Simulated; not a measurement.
The parent structure is AlCo in the CsCl type structure (space group Pm-3m, No. 221; non-magnetic).

```yaml
crystal:
  lattice:
    - [2.85208, 0.00000, 0.00000]
    - [0.00000, 2.85208, 0.00000]
    - [0.00000, 0.00000, 2.85208]
  atoms:
    - { symbol: Al, position: [0.00000, 0.00000, 0.00000] }
    - { symbol: Co, position: [0.50000, 0.50000, 0.50000] }
```

Cartesian axes are those of the cell as printed.

Method: PBE, no SOC.

Now apply this change: a free-standing slab of 5 layers (10 atoms, 2 a layer) is cut normal to [110], with 15 Å of vacuum and the in-plane cell held at bulk.

### Question
What does the calculation give for the excess energy per area of both faces and change of the spacing d23 from its bulk value of 2.017 Å after the change?

### Answer
The excess energy per area of both faces (slab less bulk energy over the cell's area: twice a surface energy) is 4.3 J/m² (uncertain by up to 0.1 J/m²); the change of the spacing d23 from its bulk value of 2.017 Å comes out as -0.2 %.

Slab and bulk use different k-meshes, which limits the precision of the excess energy. Stability against distortions was not tested. Starting moments died away, wholly or in part, for the base; another magnetic solution may exist. All final runs are without spin polarisation.
